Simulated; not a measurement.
Start from Ir in the fcc (Cu type) structure (space group Fm-3m, No. 225; relaxed with 0.1 eV smearing).

```yaml
crystal:
  lattice:
    - [0.00000, 1.93579, 1.93579]
    - [1.93579, 0.00000, 1.93579]
    - [1.93579, 1.93579, 0.00000]
  atoms:
    - { symbol: Ir, position: [0.00000, 0.00000, 0.00000] }
```

Cartesian axes are those of the cell as printed.

Method: PBE (PAW; 420 eV plane waves; no SOC).

Modification: uniaxial strain ε_zz = +1.50 %, all other strain components held at zero, atoms relaxed at fixed cell.

**Question.** What does the calculation give for the stress and energy relative to the base after the change?

**Answer.** The stress (xx, yy, zz, yz, xz, xy; compression positive) comes out as (-3.2, -3.2, -8.3, 0.0, 0.0, 0.0) GPa; the energy grows by 5.7 meV/atom.

Whether these cells are dynamically stable was not tested. The final runs are not spin-polarised.
